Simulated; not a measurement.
Consider a (111) superlattice of 2 double layers of CdTe and 10 of HgTe (both in the zinc blende type), in-plane lattice that of InSb; the cell holds Cd2Te12Hg10.

Level of theory: PBE (plane waves to 420 eV, PAW). Scalar-relativistic, without spin–orbit coupling; with elements this heavy it can move edges by tenths of an eV. Its k-point mesh 9×9×1, Fermi–Dirac width 0.01 eV.

Question: Predict its period and gap.

Answer: The period is 46.08 Å. The in-plane lattice vector is 4.692 Å and the PBE gap of the superlattice over the mesh and listed points off it comes out as under 0.05 eV.
